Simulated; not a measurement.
```
CELL_PARAMETERS angstrom
     -0.01235     6.00373     6.00751
      5.92149     0.03162     5.96268
      6.00631     6.04597    -0.05413
ATOMIC_POSITIONS crystal
  Si 0.00448 0.00131 0.99676
  Sn 0.01374 0.01436 0.48488
  Si 0.00117 0.49146 0.01500
  Si 0.01355 0.48715 0.48591
  Ge 0.48751 0.99882 0.01936
  Sn 0.48453 0.01355 0.48919
  Ge 0.48930 0.49706 0.01378
  Sn 0.50521 0.51046 0.47772
  Si 0.12383 0.13354 0.11000
  Si 0.11145 0.13785 0.63909
  Si 0.12052 0.62369 0.12824
  Sn 0.11126 0.61064 0.64012
  Ge 0.63570 0.12794 0.11122
  Sn 0.61979 0.11454 0.64728
  Ge 0.63749 0.62618 0.10564
  Sn 0.64047 0.61145 0.63581
```

The mixing enthalpy is taken against the end members in the diamond type, relaxed in the same cell and mesh.

Values marked by level come from PBE (plane waves to 420 eV, PAW); HSE06 (plane waves to 420 eV, PAW). Geometries and values that name no level are of the first. Spin–orbit coupling is left out. Its k-point mesh 4×4×4, Fermi–Dirac width 0.01 eV. HSE06 ran on meshes of its own (3×3×3); its edges and gaps are taken over the mesh and over extra points off it, mostly where PBE has its edges.

Problem. Give the composition and order of this alloy cell, and its volume, bond lengths, mixing enthalpy and gap.

Solution. A 16-atom cell of (Si,Ge,Sn) started in the diamond structure, site fractions Si 0.375, Ge 0.250, Sn 0.375, short-range order +0.33 among the nearest mixed sites (0 is random, a negative value favours unlike neighbours), space group P-1 at the end.
| Quantity | Result |
|---|---|
| volume per atom | 26.96 Å³ |
| Si–Si bonds (within 1.22 times the sum of covalent radii) | 2.504 Å on average, from 2.416 to 2.593 (7) |
| Sn–Sn bonds (within 1.22 times the sum of covalent radii) | 2.752 Å on average, from 2.735 to 2.786 (7) |
| Si–Sn bonds (within 1.22 times the sum of covalent radii) | 2.609 Å on average, from 2.595 to 2.626 (6) |
| Ge–Si bonds (within 1.22 times the sum of covalent radii) | 2.543 Å on average, from 2.529 to 2.556 (4) |
| mixing enthalpy per site of the mixed sublattice | 177 meV |
| departure of the mean lattice parameter from Vegard's line | +0.2 % |
| PBE gap over the mesh and listed points off it | closed or nearly so |
| HSE06 gap (3×3×3 mesh) | 0.08 eV |
